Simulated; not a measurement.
This concerns the formation energy of ZrCu (CsCl type, Pm-3m) from the elements. Reaction: Zr (hcp) + Cu (fcc) → ZrCu (CsCl type). The sign is products less reactants. The value is per atom of the solid.

ZrCu (CsCl type, Pm-3m), 2 atoms in the cell; this is a cell whose start was taken from, or built on, an entry of a structure database, and that this text hasn't matched to a measured one; spin state with PBE: run without spin, k-point mesh 14×14×14 on the run's own vectors.
```yaml
crystal:
  lattice:
    - [3.27254, 0.00000, 0.00000]
    - [0.00000, 3.27254, 0.00000]
    - [0.00000, 0.00000, 3.27254]
  atoms:
    - { symbol: Zr, position: [0.50000, 0.50000, 0.50000] }
    - { symbol: Cu, position: [0.00000, 0.00000, 0.00000] }
```

Zr (hcp, P6₃/mmc), 2 atoms in the cell, k-point mesh 24×24×12 on the run's own vectors. Conventional cell: a = 3.2306 Å, b = 3.2306 Å, c = 5.1778 Å, α = 90.00°, β = 90.00°, γ = 120.00°.

Cu (fcc, Fm-3m), 1 atom in the cell; spin state with PBE: run without spin, k-point mesh 28×28×28 on the run's own vectors. Conventional cell: a = b = c = 3.630 Å, α = β = γ = 90.00°.

Plane-wave PAW calculations with the program, its default PAW set, cutoff 420 eV, 500 eV for r2SCAN. The structures are at rest with PBE; other levels are single points on them. Neutral cells; Fermi-Dirac smearing of at most 0.10 eV in the solids, energies taken to zero width. The lattices are those relaxed with PBE, so at other levels the solids can be strained, which adds to the spread. A dispersion term (D3(BJ), or D4 for r2SCAN) was computed beside these levels and is taken off wherever the name lacks it. No zero-point or thermal terms.

Problem. Give the value at the level PBE.

Solution. -0.12 eV/atom, for Zr (hcp) + Cu (fcc) → ZrCu (CsCl type).

Problem. List the value at the remaining levels and say how far they part.

Solution. 
```tsv
Method	value (eV/atom)	less PBE
r2SCAN	-0.10	0.02
```

The levels shown span only 0.02 eV/atom, too little to tell them apart.
